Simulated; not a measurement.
We consider SiS₂ (Ibam, No. 72), described by LDA (plane waves, PAW).

Run with plane-wave cutoff 520 eV, 8×8×8 k mesh, Fermi–Dirac smearing 0.01 eV, scalar-relativistic PAW data made under PBE.

Cell (relaxed at this level):

```
CELL_PARAMETERS angstrom
     -2.75333     2.87365     4.32541
      2.75333    -2.87365     4.32541
      2.75333     2.87365    -4.32541
ATOMIC_POSITIONS crystal
  Si 0.00000 0.75000 0.75000
  Si 0.00000 0.25000 0.25000
  S  0.66514 0.87252 0.79262
  S  0.07989 0.37252 0.70738
  S  0.92011 0.62748 0.29262
  S  0.33486 0.12748 0.20738
```

Task: What does this level give for the bulk modulus B0, band gap, smallest direct gap on the k points sampled and direct gap at Γ?

Result: 
bulk modulus B0: 11.8 GPa
band gap: 2.46 eV (indirect)
smallest direct gap on the k points sampled: 2.58 eV
direct gap at Γ: 3.56 eV

Note: the volume lies 7 % below that of the published cell; the bulk modulus comes from volumes at which shape and atoms were relaxed.

The computed numbers hold no vibrational or temperature effects.

Cost on a shared machine: very roughly 15 core-minutes.
